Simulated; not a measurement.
# ZrCl₄ (P2/c, No. 13)

Calculation: PBE (PAW).

Numerical settings: plane-wave cutoff 500 eV, scalar-relativistic PAW data made under PBE.

Cell: relaxed at this level.

| Property | Value |
|---|---|
| equilibrium volume per atom | 35.60 Å³/atom |

Note: the volume lies 28 % above that of the published cell; the cell has widely spaced layers and the level no dispersion term, so their spacing and the moduli can rest on weak binding.

Computed values are for the static lattice.

Cost on a shared machine: roughly 13 core-minutes.
